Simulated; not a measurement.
Band structure of YP (Fm-3m, 2 atoms in the cell).

```xyz
2
Lattice="0.0000 2.8407 2.8407 2.8407 0.0000 2.8407 2.8407 2.8407 0.0000" Properties=species:S:1:pos:R:3 pbc="T T T"
Y      0.0000     0.0000     0.0000
P      2.8407     2.8407     2.8407
```

Method of the run: LDA (PW92), PAW files made with PBE (plane waves).

Settings: kpoints.mp_grid.grid = 13 13 13; hamiltonian.xc = lda; hamiltonian.pseudopotentials = {kind: paw} (the program's default PAW files); scf.occupations.method = gaussian; scf.occupations.width = 0.272 eV; kpoints.band_path.npoints = 8.

The starting cell comes from a database of computed structures (which also holds hypothetical and non-ambient phases and stackings), without a prior relaxation at this level.

Levels in eV from the Fermi level, bands 5 to 11:
| point | 5 | 6 | 7 | 8 | 9 | 10 | 11 |
|---|---|---|---|---|---|---|---|
| Γ | -10.29 | 0.44 | 0.44 | 0.44 | 1.45 | 1.45 | 1.45 |
| X | -9.25 | -2.56 | -0.63 | -0.63 | -0.47 | 3.30 | 4.39 |
| W | -8.96 | -2.23 | -2.23 | -2.23 | 2.87 | 2.87 | 3.97 |
| K | -8.99 | -2.59 | -2.43 | -1.37 | 1.40 | 4.32 | 4.65 |
| L | -8.66 | -4.21 | -1.97 | -1.97 | 3.95 | 4.09 | 4.09 |
| U | -8.99 | -2.59 | -2.43 | -1.37 | 1.40 | 4.32 | 4.65 |

Bands cross the Fermi level along this path, so the cell is metallic at this level.

Keys are those of the program.
